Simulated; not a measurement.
Take NbN in the rock salt structure (space group Fm-3m, No. 225; a = 4.4119 Å; relaxed with 0.1 eV smearing) as the base. Axes: x, y, z lie along the cube axes.

The values are results of r2SCAN (PAW; 500 eV plane waves; without spin-orbit coupling), not measurements.

One change was made to it. Results:

The pressure goes from zero to 12.9 GPa; the volume per atom drops by 0.36 Å³ to 10.37 Å³; the space group changes from Fm-3m (No. 225) to I4/mmm (No. 139); the energy goes up by 30 meV/atom.

### Question
Which of these changes matches the shifts? Uniaxial strains hold the other cell strains at zero; under biaxial strain the cell relaxes along the plane normal.
(A) uniaxial strain ε_yy = −3.38 %
(B) isotropic strain −3.01 %
(C) biaxial strain −2.39 %, plane normal [001]
(D) uniaxial strain ε_zz = +3.30 %
(E) uniaxial strain ε_xx = −2.21 %

### Answer
A, uniaxial strain ε_yy = −3.38 %. For comparison, the energy relative to the base in the other runs: uniaxial strain ε_zz = +3.30 % gives +22 meV/atom; biaxial strain −2.39 %, plane normal [001] gives +32 meV/atom; uniaxial strain ε_xx = −2.21 % gives +12 meV/atom; isotropic strain −3.01 % gives +98 meV/atom.

Relaxations keep the symmetry of their start, so a distortion to a lower symmetry or another phase is not found.
